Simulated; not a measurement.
# LaAgSO: pressure series

Base system: LaAgSO (space group P4/nmm, No. 129).

Space group P4/nmm, origin choice 1 (No. 129); a = b = 4.0307 Å, c = 8.8500 Å, α = β = γ = 90.00°

| atom | site | symmetry | x | y | z |
|---|---|---|---|---|---|
| La | 2c | 4mm | 0.5000 | 0.0000 | 0.1386 |
| Ag | 2b | -4m2 | 0.5000 | 0.5000 | 0.5000 |
| S | 2c | 4mm | 0.0000 | 0.5000 | 0.3080 |
| O | 2a | -4m2 | 0.0000 | 0.0000 | 0.0000 |

Cell and atoms are relaxed at each pressure.

Computed with PBEsol, scalar-relativistic without spin-orbit coupling.

```csv
variant,band gap,lattice parameter a
base,1.32 eV,4.031 Å
pressure 0.3 GPa,1.33 eV,4.027 Å
pressure 0.7 GPa,1.33 eV,4.023 Å
pressure 1.5 GPa,…,…
pressure 3 GPa,1.38 eV,4.002 Å
```

Question: What belongs in the blanks?

Answer: 
- pressure 1.5 GPa, band gap: 1.35 eV
- pressure 1.5 GPa, lattice parameter a: 4.015 Å

Load acts through the strain it causes; cell and atoms are relaxed under it. No phonon test of stability was made.
